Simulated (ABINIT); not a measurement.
ABINIT run on CaBr₂ (Pnnm, 6 atoms in the cell): self-consistent single point.

Level of theory: LDA (PW92), norm-conserving pseudopotentials (PseudoDojo nc-sr-04 LDA standard) (plane waves; ABINIT).

```
CELL_PARAMETERS angstrom
      6.65497     0.00000     0.00000
      0.00000     6.90553     0.00000
      0.00000     0.00000     4.36577
ATOMIC_POSITIONS crystal
  Ca 0.00000 0.00000 0.00000
  Ca 0.50000 0.50000 0.50000
  Br 0.27545 0.32747 0.00000
  Br 0.72455 0.67253 0.00000
  Br 0.77545 0.17253 0.50000
  Br 0.22455 0.82747 0.50000
```

Reference input (self-consistent single point, DFT, PBEsol, plane waves, norm-conserving pseudopotentials (PseudoDojo nc-sr-04 PBEsol standard)): pseudos = [Ca.upf, Br.upf]; ecut = 68 Ry; ixc = -116133; occopt = 1; ngkpt = 2 2 3; nshiftk = 1; shiftk = 0 0 0; potentials = PseudoDojo nc-sr-04 PBEsol standard; nband = 26; kptopt = 1; nstep = 60; tolvrs = 1e-12. This run's input differs from it in these lines:

```diff
@@ -1,2 +1,2 @@
-# CaBr2, PseudoDojo nc-sr-04 PBEsol standard
+# CaBr2, PseudoDojo nc-sr-04 LDA standard
 pp_dirpath "./"
@@ -20,4 +20,4 @@
       Angstrom
-ecut 68 Ry
-ixc -116133
+ecut 72 Ry
+ixc 7
 occopt 1
```

Its files differ too (potentials: PseudoDojo nc-sr-04 PBEsol standard → PseudoDojo nc-sr-04 LDA standard).

Output (repeated stretches shortened):

```
--- !BeginCycle
solver: {iscf: 7, nstep: 60, nline: 4, wfoptalg: 0, }
tolerances: {tolvrs: 1.00E-12, }
...

     iter   Etot(hartree)      deltaE(h)  residm     vres2
 ETOT  1  -140.85584412869    -1.409E+02 3.590E-02 8.831E+01
 ETOT  2  -140.91908712236    -6.324E-02 6.993E-03 4.982E+01
 ETOT  3  -140.92527594979    -6.189E-03 3.382E-03 2.069E+00
 ETOT  4  -140.92554780294    -2.719E-04 1.628E-03 7.123E-02
 ETOT  5  -140.92556430551    -1.650E-05 1.235E-03 6.250E-03
   [... 5 lines left out ...]
 ETOT 11  -140.92556516324    -2.132E-12 2.191E-04 2.613E-10
 ETOT 12  -140.92556516325    -2.331E-12 1.369E-04 6.796E-11
 ETOT 13  -140.92556516324     1.052E-12 1.144E-04 3.599E-12
 ETOT 14  -140.92556516325    -1.734E-12 8.208E-05 8.162E-13
 At SCF step   14       vres2   =  8.16E-13 < tolvrs=  1.00E-12 =>converged.

 Cartesian components of stress tensor (hartree/bohr^3)
  sigma(1 1)=  8.13587484E-05  sigma(3 2)=  0.00000000E+00
  sigma(2 2)=  8.00830414E-05  sigma(3 1)=  0.00000000E+00
  sigma(3 3)=  8.95513751E-05  sigma(2 1)=  0.00000000E+00

 ----iterations are completed or convergence reached----

 reduced coordinates (array xred) for    6 atoms
       0.000000001093      0.000000001092      0.000000001093
       0.500000001093      0.500000001092      0.500000001093
       0.275450001204      0.327470001431      0.000000001093
       0.724550000982      0.672530000754      0.000000001093
       0.775450001204      0.172530000754      0.500000001093
       0.224550000982      0.827470001431      0.500000001093
 cartesian forces (eV/Angstrom) at end:
   [... lines left out ...]
 Fermi (or HOMO) energy (eV) =   0.46004   Average Vxc (eV)=  -8.44181
   [... lines left out ...]
total_energy        : -1.40925565163246E+02
total_energy_eV     : -3.83477964934453E+03
band_energy         : -1.86901850251769E+01
...

-Cartesian components of stress tensor (GPa)         [Pressure= -2.4615E+00 GPa]
- sigma(1 1)=  2.39365662E+00  sigma(3 2)=  0.00000000E+00
- sigma(2 2)=  2.35612403E+00  sigma(3 1)=  0.00000000E+00
- sigma(3 3)=  2.63469197E+00  sigma(2 1)=  0.00000000E+00

 Calculation completed.
```

The run converged in 14 iterations. Against the reference run the pressure goes from -0.96 to -2.46 GPa, the largest force goes from 0.058 to 0.090 eV/Å and the gap on the mesh goes from 4.457 to 4.262 eV.

The starting cell comes from a database of computed structures (which also holds hypothetical and non-ambient phases and stackings), without a prior relaxation at this level.

Cost on one core of a shared machine: roughly 70 s.
